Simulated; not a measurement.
Consider ZrSe2 in the CdI2 type structure (space group P-3m1, No. 164; a = 3.7351 Å, c = 6.0315 Å; layered, stacked along the Cartesian z axis). Axes: x lies along a and z along c of the hexagonal cell.

Method: PBE-D3(BJ) (PAW; 420 eV plane waves; no spin-orbit coupling).

Strains are applied to the cell and any free atomic positions relax.

One change was made to it. Results:

```tsv
quantity	base	after
energy relative to the base (free energy F)	0 meV/atom	+0.2 meV/atom
pressure (mean of the normal stresses, compression positive)	0.0 GPa	-0.2 GPa
shortest interatomic distance	2.684 Å	2.684 Å
```

Task: What was done to the base?
A. uniaxial strain ε_xx = −1.50 %
B. uniaxial strain ε_xx = +3.00 %
C. uniaxial strain ε_xx = +0.50 %

Result: C, uniaxial strain ε_xx = +0.50 %. For comparison, the energy relative to the base in the other runs: uniaxial strain ε_xx = −1.50 % gives +1.9 meV/atom; uniaxial strain ε_xx = +3.00 % gives +7.2 meV/atom.

No phonon test of stability was made. All final runs are without spin polarisation.
